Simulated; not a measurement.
## A computed series for KBr: response to strain

The reference is KBr in the rock salt structure (space group Fm-3m, No. 225; a = 6.7055 Å). Axes: x, y, z lie along the cube axes.

Strains are applied to the cell and any free atomic positions relax; under biaxial strain the out-of-plane vector relaxes too.

Computed with DFT with PBE, PAW potentials and a 420 eV plane-wave cutoff, scalar-relativistic without spin-orbit coupling.

Candidates:
(a) biaxial strain +1.67 %, plane normal [111], relaxed out of plane
(b) biaxial strain −1.25 %, plane normal [111], relaxed out of plane
(c) biaxial strain +0.42 %, plane normal [111], relaxed out of plane

For the base:

```
Item       Result
--------  -------
Band gap  4.31 eV
```

Question: Order them by band gap, highest first.

Answer: (b) biaxial strain −1.25 %, plane normal [111], relaxed out of plane (4.32 eV), (c) biaxial strain +0.42 %, plane normal [111], relaxed out of plane (4.29 eV), (a) biaxial strain +1.67 %, plane normal [111], relaxed out of plane (4.22 eV)

Stability against distortions was not tested.
